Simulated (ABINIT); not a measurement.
Worked example: self-consistent single point of a WS₂ monolayer with vacuum along c (P-6m2, 3 atoms in the cell) in ABINIT.

Method: PBEsol, PAW (JTH v2.0 PBE PAW, files made for PBE) (plane waves; ABINIT).

```
WS2
1.0
    3.15391     0.00000     0.00000
   -1.57696     2.73137     0.00000
    0.00000     0.00000    16.79294
W S
1 2
Direct
  0.00000   0.00000   0.00000
  0.33333   0.66667   0.90800
  0.33333   0.66667   0.09200
```

Reference input (self-consistent single point, DFT, LDA (PW92), plane waves, PAW (JTH v2.0 LDA PAW)): pseudos = [W.LDA_PW-JTH.xml, S.LDA_PW-JTH.xml]; ecut = 42 Ry; pawecutdg = 84 Ry; pawxcdev = 0; ixc = 7; occopt = 1; ngkpt = 6 6 1; nshiftk = 1; shiftk = 0 0 0; potentials = JTH v2.0 LDA PAW; nband = 17; kptopt = 1. This run's input differs from it in these lines:

```diff
@@ -1,4 +1,4 @@
-# WS2, JTH v2.0 LDA PAW
+# WS2, JTH v2.0 PBE PAW
 pp_dirpath "./"
-pseudos "W.LDA_PW-JTH.xml, S.LDA_PW-JTH.xml"
+pseudos "W.GGA_PBE-JTH.xml, S.GGA_PBE-JTH.xml"
 acell 3*1.0 Angstrom
@@ -19,3 +19,3 @@
 pawxcdev 0
-ixc 7
+ixc -116133
 occopt 1
```

Its files differ too (potentials: JTH v2.0 LDA PAW → JTH v2.0 PBE PAW).

Output (repeated stretches shortened):

```
--- !BeginCycle
solver: {iscf: 17, nstep: 60, nline: 4, wfoptalg: 10, }
tolerances: {tolvrs: 1.00E-10, }
...

     iter   Etot(hartree)      deltaE(h)  residm     nres2
 ETOT  1  -85.317101430473    -8.532E+01 1.066E+01 1.928E+01
 ETOT  2  -89.964119099837    -4.647E+00 4.029E-02 3.447E+01
 ETOT  3  -89.839643316213     1.245E-01 1.376E-02 5.675E+00
 ETOT  4  -89.821183048602     1.846E-02 1.970E-03 1.797E+00
 ETOT  5  -89.809339238928     1.184E-02 1.046E-03 1.471E-01
   [... 12 lines left out ...]
 ETOT 18  -89.802854075046    -5.226E-07 1.527E-08 4.031E-08
 ETOT 19  -89.802854159563    -8.452E-08 7.650E-10 7.169E-09
 ETOT 20  -89.802854178926    -1.936E-08 3.738E-10 2.953E-10
 ETOT 21  -89.802854179581    -6.557E-10 1.502E-10 8.820E-11
 At SCF step   21       nres2   =  8.82E-11 < tolvrs=  1.00E-10 =>converged.

 Cartesian components of stress tensor (hartree/bohr^3)
  sigma(1 1)= -1.06186041E-05  sigma(3 2)=  0.00000000E+00
  sigma(2 2)= -1.06186041E-05  sigma(3 1)=  0.00000000E+00
  sigma(3 3)= -4.81053884E-05  sigma(2 1)=  1.48660042E-14

 ----iterations are completed or convergence reached----

 reduced coordinates (array xred) for    3 atoms
       0.000000000000      0.000000000000      0.000000000000
       0.333333333333      0.666666666667      0.907999998217
       0.333333333333      0.666666666667      0.092000001783
 cartesian forces (eV/Angstrom) at end:
    1     -0.00000000000000    -0.00000000000000    -0.00000000000000
    2      0.00000000000000     0.00000000000000    -0.43728732844626
   [... lines left out ...]
 Fermi (or HOMO) energy (hartree) =  -0.04303   Average Vxc (hartree)=  -0.17277
   [... lines left out ...]
local_psp           : -4.61762094637924E+02
total_energy        : -8.98028586811924E+01
total_energy_eV     : -2.44366005929926E+03
...

-Cartesian components of stress tensor (GPa)         [Pressure=  6.8004E-01 GPa]
- sigma(1 1)= -3.12410067E-01  sigma(3 2)=  0.00000000E+00
- sigma(2 2)= -3.12410066E-01  sigma(3 1)=  0.00000000E+00
- sigma(3 3)= -1.41530915E+00  sigma(2 1)=  4.37372870E-10

 Calculation completed.
```

The run converged in 21 iterations. Against the reference run the pressure goes from -0.51 to 0.68 GPa, the largest force goes from 0.105 to 0.437 eV/Å and the gap on the mesh moves little (1.842 to 1.848 eV). The stress and pressure are averaged over the whole cell, vacuum included, so their size depends on the chosen cell height and isn't that of a bulk crystal.

The starting cell comes from a database of computed structures (which also holds hypothetical and non-ambient phases and stackings), without a prior relaxation at this level. Its lattice was rescaled by a random factor within 2.5 % of one. Spin-orbit coupling is off. The potentials were made for another functional than the one used.

Cost on one core of a shared machine: roughly 2 min.
